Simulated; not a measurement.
# A self-consistent single point of a (111) slab of La (cut from a parent of space group no. 194; 6 atoms in the cell) with the program

Method: PBE, PAW files (plane waves).

The input file:

Input:
```yaml
# La
crystal:
  lattice:
    - [6.514161, 0.000000, 0.000000]
    - [3.257080, 6.389257, 0.000000]
    - [0.000000, 0.000000, 14.493000]
  atoms:
    - { symbol: La, position: [0.746216, 0.213044, 0.343578] }
    - { symbol: La, position: [0.188986, 0.671478, 0.409379] }
    - { symbol: La, position: [0.290470, 0.128113, 0.468262] }
    - { symbol: La, position: [0.731980, 0.580904, 0.532691] }
    - { symbol: La, position: [0.833507, 0.038956, 0.591844] }
    - { symbol: La, position: [0.268063, 0.499064, 0.654247] }
basis:
  ecutwfc: 420.0 eV
kpoints:
  mp_grid: { grid: [6, 5, 1] }
hamiltonian:
  xc: pbe
  pseudopotentials: { paw: { folder: ./paw }, kind: paw }
efield:
  axis: 3
  dipole_correction: true
scf:
  occupations: { method: methfessel_paxton, width: 0.272 eV }
output:
  forces: true
  eigenvalues: true
```

Output, abridged:

```
WARN dft: RAYON_NUM_THREADS=1 ignored (pool sized by the plan → 1); use --threads N
Pseudopotentials: kind: paw
Pseudopotential: La, paw, valence charge 11
Crystal: 6 atoms, lattice volume = 603.208 Å³
Basis set: ecut = 420 eV, 11767 PW (Γ), exchange–correlation on 90×96×200 points (8 copies of the dense FFT grid, shifted against one another)
Bands: 40, of which v1, the nominal top of the filled ones, is band 33 counted from 1 (32 counted from 0)
Symmetry: 1 space group operations
Space group: P1 (ITA 1), of the structure as read, at distance tolerance 8.4e-5 Å
k-points: 16 of 30 (time reversal used)
Initial density: superposition of atomic densities (neutral atoms: chi_scale 0, normalization atom)
Initial wavefunctions: pseudopotential atomic-orbital guess
Eigensolver: davidson
Functional: x = pbe(κ = 0.804, μ = 0.2195149727645171), c = pbe(β = 0.06672455060314922)
SCF iter   1: F=—  HF=-37502.973210 eV  |F-HF|=—  |Δ(HF+E_count)|=         —  Δρ=2.19e-2  dr2=3.17e1  ethr=3.10e-3  p=0.000 e·Å  D=3.98e-6 V/Å  ΔV_dip=-0.00 eV  dr2_dipole=1.27e-2  V_vac-E_F(+/−)=6.19/6.20 eV  ⟨swp⟩=5.2  Hψ=3425  notcnv=0
all-band conjugate gradients solve this SCF's bands
efield: sawtooth ramp at fractional position 0.9489 (placed from the atoms, in the widest stretch of the axis that holds none …
preconditioner: auto → LDOS
SCF iter   2: F=—  HF=-37498.270821 eV  |F-HF|=—  |Δ(HF+E_count)|=    4.70e0  S|Δr|=    0.00e0  Δρ=1.94e-2  dr2=1.24e1  ethr=3.10e-3  p=-0.023 e·Å  D=-6.93e-3 V/Å  ΔV_dip=0.10 eV  dr2_dipole=1.01e-1  V_vac-E_F(+/−)=2.11/2.01 eV  ⟨swp⟩=7.2  Hψ=7671  notcnv=0
automatic band count: the SCF goes on with 47 bands, as 40 were too few: the levels above may hold too much charge
SCF iter   3: F=—  HF=-37497.400947 eV  |F-HF|=—  |Δ(HF+E_count)|=   8.70e-1  S|Δr|=    0.00e0  Δρ=7.34e-3  dr2=2.51e0  ethr=3.10e-3  p=-0.006 e·Å  D=-1.84e-3 V/Å  ΔV_dip=0.03 eV  dr2_dipole=1.65e-4  V_vac-E_F(+/−)=3.56/3.54 eV  ⟨swp⟩=3.3  Hψ=1980  notcnv=0
SCF iter   4: F=—  HF=-37497.044773 eV  |F-HF|=—  |Δ(HF+E_count)|=   3.56e-1  S|Δr|=    0.00e0  Δρ=2.70e-3  dr2=3.57e-1  ethr=3.10e-3  p=-0.002 e·Å  D=-5.42e-4 V/Å  ΔV_dip=0.01 eV  dr2_dipole=4.16e-4  V_vac-E_F(+/−)=3.00/2.99 eV  ⟨swp⟩=5.4  Hψ=1513  notcnv=0
SCF iter   5: F=—  HF=-37497.026225 eV  |F-HF|=—  |Δ(HF+E_count)|=   1.85e-2  S|Δr|=    0.00e0  Δρ=1.24e-3  dr2=6.20e-2  ethr=5.41e-4  p=-0.003 e·Å  D=-9.87e-4 V/Å  ΔV_dip=0.01 eV  dr2_dipole=2.81e-4  V_vac-E_F(+/−)=2.65/2.65 eV  ⟨swp⟩=5.4  Hψ=1719  notcnv=0
SCF iter   6: F=—  HF=-37497.020760 eV  |F-HF|=—  |Δ(HF+E_count)|=   5.47e-3  S|Δr|=    0.00e0  Δρ=5.30e-4  dr2=1.21e-2  ethr=9.39e-5  p=-0.003 e·Å  D=-8.37e-4 V/Å  ΔV_dip=0.01 eV  dr2_dipole=1.46e-5  V_vac-E_F(+/−)=2.73/2.72 eV  ⟨swp⟩=2.6  Hψ=1073  notcnv=0
SCF iter   7: F=—  HF=-37497.020072 eV  |F-HF|=—  |Δ(HF+E_count)|=   6.88e-4  S|Δr|=    0.00e0  Δρ=1.44e-4  dr2=3.64e-4  ethr=1.83e-5  p=-0.003 e·Å  D=-9.45e-4 V/Å  ΔV_dip=0.01 eV  dr2_dipole=5.82e-6  V_vac-E_F(+/−)=2.77/2.77 eV  ⟨swp⟩=2.6  Hψ=1093  notcnv=0
SCF iter   8: F=—  HF=-37497.020073 eV  |F-HF|=—  |Δ(HF+E_count)|=   1.39e-6  S|Δr|=    0.00e0  Δρ=6.49e-5  dr2=7.63e-5  ethr=5.51e-7  p=-0.003 e·Å  D=-9.34e-4 V/Å  ΔV_dip=0.01 eV  dr2_dipole=6.19e-8  V_vac-E_F(+/−)=2.76/2.76 eV  ⟨swp⟩=5.4  Hψ=1799  notcnv=0
SCF iter   9: F=—  HF=-37497.019882 eV  |F-HF|=—  |Δ(HF+E_count)|=   1.91e-4  S|Δr|=    0.00e0  Δρ=3.02e-5  dr2=3.90e-5  ethr=1.16e-7  p=-0.003 e·Å  D=-9.81e-4 V/Å  ΔV_dip=0.01 eV  dr2_dipole=7.74e-8  V_vac-E_F(+/−)=2.76/2.75 eV  ⟨swp⟩=4.2  Hψ=1645  notcnv=0
SCF iter  10: F=—  HF=-37497.019879 eV  |F-HF|=—  |Δ(HF+E_count)|=   3.38e-6  S|Δr|=    0.00e0  Δρ=9.21e-6  dr2=1.73e-6  ethr=5.91e-8  p=-0.003 e·Å  D=-9.90e-4 V/Å  ΔV_dip=0.01 eV  dr2_dipole=7.92e-10  V_vac-E_F(+/−)=2.76/2.76 eV  ⟨swp⟩=2.0  Hψ=869  notcnv=0
SCF iter  11: F=—  HF=-37497.019879 eV  |F-HF|=—  |Δ(HF+E_count)|=   3.81e-7  S|Δr|=    0.00e0  Δρ=4.33e-6  dr2=5.35e-7  ethr=2.62e-9  p=-0.003 e·Å  D=-9.94e-4 V/Å  ΔV_dip=0.01 eV  dr2_dipole=6.25e-9  V_vac-E_F(+/−)=2.76/2.76 eV  ⟨swp⟩=5.3  Hψ=1802  notcnv=0
SCF iter  12: F=-37497.019879 eV  HF=-37497.019879 eV  |F-HF|=3.61e-8  |Δ(HF+E_count)|=   1.01e-7  S|Δr|=    0.00e0  Δρ=1.35e-6  dr2=6.11e-8  ethr=1.52e-10  p=-0.003 e·Å  D=-9.98e-4 V/Å  ΔV_dip=0.01 eV  dr2_dipole=2.72e-12  V_vac-E_F(+/−)=2.76/2.76 [...]
WARN: efield: at this solve's end the planar-averaged density reaches 5.32e-4 e/Å³ inside the ramp window [0.8799, 0.1179] (bound 1e-5 e/Å³) …
SCF 1 converged in 12 iterations: F = -37497.019879 eV  dr2 = 6.11e-8
SCF converged after 12 iterations
Stability not checked (fill_not_monotonic)
Free energy (F): -37497.019879 eV
Harris-Foulkes:  -37497.019879 eV  (|F-HF|=3.61e-8)
Internal energy: -37497.017933 eV  (E = F + TS)
E sigma→0 (E₀):  -37497.019393 eV
Entropy (-TS):   -0.001946 eV (-0.324 meV/atom)
Fermi energy:    2.433050 eV
Step filling:    the computed levels leave a gap of 0.0089 eV = 0.0 smearing widths
Dipole field:    D = -0.000997 V/Å  (p = -0.003322 e·Å, saw-weighted, corrected)
Work function:   Φ+ = withheld (plateau slope 5.8e-2 eV/Å)   Φ− = withheld (plateau slope 3.5e-2 eV/Å)
Levels:          The Fermi level and band energies are counted from a zero that moves with the ramp; work functions are not
Vacuum region:   at the solve's end the planar-averaged density reaches 5.32e-4 e/Å³ inside the ramp window [0.8799, 0.1179] (bound 1e-5 e/Å³)
--- Per-component energies (eV) ---
  E_band       = -856.330159
  E_kinetic    = 1102.432362
  E_local      = -11096.205927  (includes V_loc(G=0)·N_el)
  E_nonlocal   = 522.860323
  E_hartree    = 4952.615036
  E_xc         = -846.215479
  E_vxc        = -855.416230  (∫ρ·V_xc dr)
  E_paw        = -32496.699509  (= ΣΔE_a)
  E_vpaw       = -435.208678  (= ΣTr[D̂ρ^β])
  E_aug_tail   = -0.000004  (compensation charges beyond the density's cutoff)
  E_efield     = 0.000002  (sawtooth field / dipole correction)
  E_vefield    = 0.001040  (∫n·V_field dr)
  E_ewald      = 364.195263
  E_smearing   = -0.001946  (= −TS)
  E_closure    = -0.000000  (closes the sum)
  Σ components = -37497.019879   (vs F -37497.019879, Δ=0.00e0)
--- Forces (eV/Å), atoms counted from 1 ---
  atom   1  La     0.20788551     0.04769362     0.46777750
  atom   2  La    -0.30598744     0.00436663     0.08773418
  atom   3  La    -0.27942396     0.02100082     0.12599748
  atom   4  La     0.27164118    -0.00633073    -0.16798691
  atom   5  La     0.26932420     0.01577613    -0.12983560
  atom   6  La    -0.16343224    -0.08250593    -0.38365137
  max |Σ_I F_I| component: 3.53e-5 eV/Å
--- Band table (eV; the first three rows and the last of 16) ---
  k-point 0: bands = ["-31.1780", "-31.1251", "-30.6519", "-30.6032", "-30.4257", "-30.3834", "-15.0495", "-14.9620", "-14.9245", "-14.9111", "-14.8922", "-14.8664", "-14.6102", "-14.5381", "-14.3751", "-14.2627", "-14.2342", "-14.0956", "-14.0851", [...]
  k-point 1: bands = ["-31.1774", "-31.1244", "-30.6494", "-30.6044", "-30.4232", "-30.3891", "-15.0117", "-14.9481", "-14.9272", "-14.9001", "-14.8801", "-14.8438", "-14.5747", "-14.5034", "-14.3974", "-14.2719", "-14.2634", "-14.1346", "-14.1128", [...]
  k-point 2: bands = ["-31.1763", "-31.1233", "-30.6450", "-30.6067", "-30.4155", "-30.4023", "-14.9690", "-14.9195", "-14.9097", "-14.8832", "-14.8624", "-14.7974", "-14.5019", "-14.4414", "-14.4095", "-14.3649", "-14.2609", "-14.1647", "-14.1260", [...]
  k-point 15: bands = ["-31.1764", "-31.1234", "-30.6377", "-30.6031", "-30.4437", "-30.3850", "-15.0074", "-14.9661", "-14.9508", "-14.9000", "-14.8794", "-14.8234", "-14.4939", "-14.4114", "-14.3815", "-14.3415", "-14.2205", "-14.1457", [...]
```

The run converged in 12 iterations.

The starting cell was generated: these elements placed on a structure prototype, without a prior relaxation; it need not be a known phase or ordering of this composition. The slab is cut from that crystal, and its faces are unrelaxed. Its atoms were displaced at random.

Cost on one core of a shared machine: roughly 70 s.
